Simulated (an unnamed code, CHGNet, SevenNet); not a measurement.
## WCl6 (R-3, No. 148): properties by level of theory

| level (code) | equilibrium lattice constant a (Å) | lattice parameter c (Å) |
|---|---|---|
| CHGNet-r²SCAN | 6.309 | 17.506 |
| SevenNet-0 | 6.736 | 17.578 |
| SevenNet-l3i5 | 6.721 | 17.633 |
| PBEsol (unnamed code) | 6.246 | 16.861 |
| r²SCAN-D4 (unnamed code) | 6.126 | 16.800 |
| r²SCAN+rVV10 (unnamed code) | 6.056 | 16.628 |

Caveats: the cell moved over 20 % in volume from its start (SevenNet-0, SevenNet-l3i5). The unnamed code's density-functional and Hartree–Fock values are scalar-relativistic unless marked +SOC, with PAW data made under PBE.

The computed numbers hold no vibrational or temperature effects.

The unnamed code is an electronic-structure program.
